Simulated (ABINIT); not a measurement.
**Input and output of a self-consistent single point for AlAs (F-43m, 2 atoms in the cell) (ABINIT)**

Method of the run: PBEsol, norm-conserving pseudopotentials (PseudoDojo nc-sr-04 PBEsol standard) (plane waves; ABINIT).

Input:

```
# AlAs, PseudoDojo nc-sr-04 PBEsol standard
pp_dirpath "./"
pseudos "Al.upf, As.upf"
acell 3*1.0 Angstrom
rprim
         0.0000000000    2.8441500000    2.8441500000
         2.8441500000    0.0000000000    2.8441500000
         2.8441500000    2.8441500000   -0.0000000000
natom 2
ntypat 2
znucl 13 33
typat 1 2
xred
         0.0000000000    0.0000000000    0.0000000000
         0.2500000000    0.2500000000    0.2500000000
ecut 42
occopt 3
tsmear 0.00183747
nband 14
kptopt 1
ngkpt 5 5 5
nshiftk 1
shiftk 0 0 0
nstep 80
tolvrs 1.0e-11
prtwf 0
prtden 0
enunit 2
```

Log, with long lists cut:

```
 Symmetries : space group F-4 3 m (#216); Bravais cF (face-center cubic)

 -outvars: echo values of preprocessed input variables --------
            acell      1.8897261329E+00  1.8897261329E+00  1.8897261329E+00 Bohr
             ecut      4.20000000E+01 Hartree
           enunit           2
              ixc     -116133
         kptrlatt        5    0    0      0    5    0      0    0    5
          kptrlen      3.80046177E+01
            natom           2
            nband          14
            ngfft          48      48      48
             nkpt          10
            nstep          80
             nsym          24
           ntypat           2
           occopt           3
            rprim      0.0000000000E+00  2.8441500000E+00  2.8441500000E+00
                       2.8441500000E+00  0.0000000000E+00  2.8441500000E+00
                       2.8441500000E+00  2.8441500000E+00 -0.0000000000E+00
          spgroup         216
           tolvrs      1.00000000E-11
           tsmear      1.83747000E-03 Hartree
            typat      1  2
             xred      0.0000000000E+00  0.0000000000E+00  0.0000000000E+00
                       2.5000000000E-01  2.5000000000E-01  2.5000000000E-01
            znucl       13.00000   33.00000

== DATASET  1 ==================================================================

 Real(R)+Recip(G) space primitive vectors, cartesian coordinates (Bohr,Bohr^-1):
 R(1)=  0.0000000  5.3746646  5.3746646  G(1)= -0.0930291  0.0930291  0.0930291
 R(2)=  5.3746646  0.0000000  5.3746646  G(2)=  0.0930291 -0.0930291  0.0930291
 R(3)=  5.3746646  5.3746646  0.0000000  G(3)=  0.0930291  0.0930291 -0.0930291
 Unit cell volume ucvol=  3.1051608E+02 bohr^3
 Angles (23,13,12)=  6.00000000E+01  6.00000000E+01  6.00000000E+01 degrees

 getcut: wavevector=  0.0000  0.0000  0.0000  ngfft=  48  48  48
         ecut(hartree)=     42.000   => boxcut(ratio)=   2.16464

12 -116133 2 -1 1876                          pspcod,pspxc,lmax,lloc,mmax
     nproj     2     2     2

12 -116133 2 -1 1342                          pspcod,pspxc,lmax,lloc,mmax
     nproj     2     2     2

   5.30579639E+02                                ecore*ucvol(ha*bohr**3)

_setup2: Arith. and geom. avg. npw (full set) are    4033.400    4033.388

--- !BeginCycle
solver: {iscf: 7, nstep: 80, nline: 4, wfoptalg: 0, }
tolerances: {tolvrs: 1.00E-11, }
...

     iter   Etot(hartree)      deltaE(h)  residm     vres2
 ETOT  1  -107.02868904921    -1.070E+02 1.424E+00 5.853E+01
 ETOT  2  -108.25982837608    -1.231E+00 7.461E-02 2.044E+02
 ETOT  3  -108.27742141427    -1.759E-02 3.402E-03 5.333E+01
 ETOT  4  -108.28365488898    -6.233E-03 1.977E-03 2.846E-02
 ETOT  5  -108.28365765024    -2.761E-06 1.371E-03 8.396E-03
 ETOT  6  -108.28365843057    -7.803E-07 1.507E-03 1.092E-03
 ETOT  7  -108.28365850557    -7.500E-08 8.094E-04 2.528E-04
 ETOT  8  -108.28365853344    -2.787E-08 8.062E-04 1.262E-07
 ETOT  9  -108.28365853347    -3.251E-11 3.247E-04 1.713E-09
 ETOT 10  -108.28365853348    -6.281E-12 3.002E-04 7.718E-12

 At SCF step   10       vres2   =  7.72E-12 < tolvrs=  1.00E-11 =>converged.

 Cartesian components of stress tensor (hartree/bohr^3)
  sigma(1 1)=  1.56227136E-05  sigma(3 2)=  0.00000000E+00
  sigma(2 2)=  1.56227136E-05  sigma(3 1)=  0.00000000E+00
  sigma(3 3)=  1.56227136E-05  sigma(2 1)=  0.00000000E+00

 ----iterations are completed or convergence reached----

 reduced coordinates (array xred) for    2 atoms
       0.000000000000      0.000000000000      0.000000000000
       0.250000000000      0.250000000000      0.250000000000
 cartesian forces (eV/Angstrom) at end:
    1     -0.00000000000000    -0.00000000000000     0.00000000000000
    2      0.00000000000000     0.00000000000000    -0.00000000000000
 frms,max,avg= 2.4857802E-27 3.8944691E-27   0.000E+00  0.000E+00  0.000E+00 e/A
 length scales=  1.889726132886  1.889726132886  1.889726132886 bohr
              =  1.000000000000  1.000000000000  1.000000000000 angstroms
 Fermi (or HOMO) energy (hartree) =   0.16305   Average Vxc (hartree)=  -0.34530
 Eigenvalues (hartree) for nkpt=  10  k points:
 kpt#   1, nband= 14, wtk=  0.00800, kpt=  0.0000  0.0000  0.0000 (reduced coord)
  -1.13096   -1.13096   -1.13096   -1.13055   -1.13055   -0.29904    0.13514    0.13514
   0.13514    0.20254    0.29068    0.29068    0.29068    0.45316
      occupation numbers for kpt#   1
   2.00000    2.00000    2.00000    2.00000    2.00000    2.00000    2.00000    2.00000
   2.00000    0.00000    0.00000    0.00000    0.00000    0.00000
 prteigrs : prtvol=0 or 1, do not print more k-points.

 Fermi (or HOMO) energy (eV) =   4.43692   Average Vxc (eV)=  -9.39603
 Eigenvalues (   eV  ) for nkpt=  10  k points:
 kpt#   1, nband= 14, wtk=  0.00800, kpt=  0.0000  0.0000  0.0000 (reduced coord)
 -30.77499  -30.77499  -30.77499  -30.76378  -30.76378   -8.13737    3.67742    3.67742
   3.67742    5.51152    7.90969    7.90969    7.90969   12.33101
 prteigrs : prtvol=0 or 1, do not print more k-points.

--- !EnergyTerms
comment             : Components of total free energy in Hartree
kinetic             :  7.69396035836551E+01
hartree             :  3.76053964529075E+01
xc                  : -2.45911735963143E+01
Ewald energy        : -5.32606242408883E+01
psp_core            :  1.70870262186296E+00
local_psp           : -9.49397244713733E+01
non_local_psp       : -5.17458388825846E+01
internal            : -1.08283658532735E+02
'-kT*entropy'       : -7.42793393141235E-10
total_energy        : -1.08283658533478E+02
total_energy_eV     : -2.94654819811963E+03
band_energy         : -1.15928492250733E+01
...

-Cartesian components of stress tensor (GPa)         [Pressure= -4.5964E-01 GPa]
- sigma(1 1)=  4.59636024E-01  sigma(3 2)=  0.00000000E+00
- sigma(2 2)=  4.59636024E-01  sigma(3 1)=  0.00000000E+00
- sigma(3 3)=  4.59636024E-01  sigma(2 1)=  0.00000000E+00

 Calculation completed.
```

The run converged in 10 iterations.

The starting cell has typed, rounded lattice constants, without a prior relaxation at this level. Its lattice was rescaled by up to half a per cent.
